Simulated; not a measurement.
# Effect of Se on a Sn site (antisite), symmetric start on SnSe

Base system: a 16-atom supercell of SnSe in the GeS type structure (space group Pnma, No. 62; a = 11.493 Å, b = 4.169 Å, c = 4.385 Å; layered, stacked along the Cartesian x axis) at its relaxed geometry.

Modification: a neutral Se on a Sn site (antisite), symmetric start, atoms relaxed at fixed cell.

All numbers come from plane-wave PAW DFT at the PBE-D3(BJ) level (unnamed code 420 eV), no SOC. k-mesh 2×4×4 (Γ-centred); smearing 0.01 eV (Fermi–Dirac).

| quantity | base | changed | shift |
|---|---|---|---|
| pressure | 0.0 GPa | -1.2 GPa | -1.2 GPa |
| energy gained by relaxation | – | 0.06 eV | – |
| largest displacement of a host atom from its site in the perfect cell | – | 0.14 Å | – |
| distance from the atom on the defect site to the one Se atom nearest to it in the perfect cell (the next two Se atoms move closer, from 2.82 to 2.78 Å) | 2.77 Å | 2.84 Å | +0.077 Å |

Final structure:

```yaml
crystal:
  lattice:
    - [11.49319, 0.00000, 0.00000]
    - [0.00000, 4.16897, -4.38450]
    - [0.00000, 4.16897, 4.38450]
  atoms:
    - { symbol: Se, position: [0.12245, 0.07159, 0.17841] }
    - { symbol: Sn, position: [0.11411, 0.58007, 0.66993] }
    - { symbol: Sn, position: [0.38356, 0.07674, 0.67237] }
    - { symbol: Sn, position: [0.38356, 0.57763, 0.17326] }
    - { symbol: Sn, position: [0.88195, 0.92257, 0.83506] }
    - { symbol: Sn, position: [0.88195, 0.41494, 0.32743] }
    - { symbol: Sn, position: [0.61665, 0.93018, 0.31982] }
    - { symbol: Sn, position: [0.61907, 0.42059, 0.82941] }
    - { symbol: Se, position: [0.85558, 0.89643, 0.35357] }
    - { symbol: Se, position: [0.85727, 0.38350, 0.86650] }
    - { symbol: Se, position: [0.64202, 0.88894, 0.85828] }
    - { symbol: Se, position: [0.64202, 0.39172, 0.36106] }
    - { symbol: Se, position: [0.13929, 0.11076, 0.63627] }
    - { symbol: Se, position: [0.13929, 0.61373, 0.13924] }
    - { symbol: Se, position: [0.36813, 0.10990, 0.14010] }
    - { symbol: Se, position: [0.35310, 0.61072, 0.63928] }
```

The cell is small, so the values are those of an ordered compound at a high defect concentration; dilute-limit values will differ. The mesh was chosen for an insulator and is coarse for the gapless case. The defect started on the symmetric site and kept its symmetry, so it may sit on a saddle. Starting moments died away, wholly or in part, for Se on a Sn site (antisite); another magnetic solution may exist. The defect cell is spin-polarised and ends with 0.0 μB. The program warned that a D3 coordination switch lies within reach, so dispersion energies are less smooth here.
